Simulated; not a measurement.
Take CdS in the zinc blende structure (space group F-43m, No. 216; a = 5.7566 Å) as the base. Axes: x, y, z lie along the cube axes.

Method: LDA/PAW, scalar-relativistic without spin-orbit coupling.

Strains are applied to the cell and any free atomic positions relax.

One change was made to it. Results:

| quantity | base | after |
|---|---|---|
| shortest interatomic distance | 4.710 bohr | 4.703 bohr |
| pressure (mean of the normal stresses, compression positive) | 0.00 GPa | 0.34 GPa |
| gap character | direct at Γ | direct at Γ |

**Question.** Name the change that was made.
(A) uniaxial strain ε_zz = −3.00 %
(B) uniaxial strain ε_zz = −1.00 %
(C) uniaxial strain ε_zz = +1.50 %
(D) uniaxial strain ε_zz = −0.50 %
(E) uniaxial strain ε_zz = −1.50 %

**Answer.** D, uniaxial strain ε_zz = −0.50 %. For comparison, the pressure in the other runs: uniaxial strain ε_zz = +1.50 % gives -0.99 GPa; uniaxial strain ε_zz = −1.00 % gives 0.70 GPa; uniaxial strain ε_zz = −1.50 % gives 1.06 GPa; uniaxial strain ε_zz = −3.00 % gives 2.19 GPa.

Stability against distortions was not tested. Labels are those of the standard path for the cell's own space group.
